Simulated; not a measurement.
Starting structure for a constructed model of the (110) surface of bcc Ta, a layer of V in place of the second plane (bottom of the slab: a bare face, its two planes held).

```yaml
crystal:
  lattice:
    - [2.87436, 0.00000, 0.00000]
    - [-0.95812, 2.70998, 0.00000]
    - [0.00000, 0.00000, 28.00000]
  atoms:
    - { symbol: Ta, position: [0.50000, 0.50000, 0.29410] }
    - { symbol: Ta, position: [0.00000, 0.00000, 0.37792] }
    - { symbol: Ta, position: [0.50000, 0.50000, 0.46173] }
    - { symbol: Ta, position: [0.00000, 0.00000, 0.54555] }
    - { symbol: V, position: [0.50000, 0.50000, 0.62573] }
    - { symbol: Ta, position: [0.00000, 0.00000, 0.70590] }
```

Calculation: PBE (plane waves to 420 eV, PAW).

Set-up: 6 atoms, 11.5 Å thick at the start; mesh 14x14x1; 0.1 eV smearing; dipole correction on; 2 atoms held, the rest relaxed; held to the start's symmetry, so lower structures may exist; spin-polarised, no spin-orbit, no U. Held atoms (counted from 1): 1, 2.

Which atoms move most when this structure relaxes, how far, and what energy is gained?

the energy falls by 0.20 eV. The run ends with a moment of 0.0 μB a cell. In PBE it is, or lies within 0.01 eV a 1x1 cell of, the lowest of the 2 structures of its composition computed so far; larger cells were not tried. Moves over a fifth of the largest (Å, atoms counted from 1):

```tsv
atom	Δx	Δy	Δz
Ta6	0.00	0.00	-0.39
V5	0.00	0.00	-0.14
```

Path of the relaxation:

```tsv
step	E − E_final (eV)	largest force component (eV/Å)
1	0.196	1.080
2	0.029	0.178
3	0.001	0.109
4	0.000	0.007
5	0.000	0.007
```
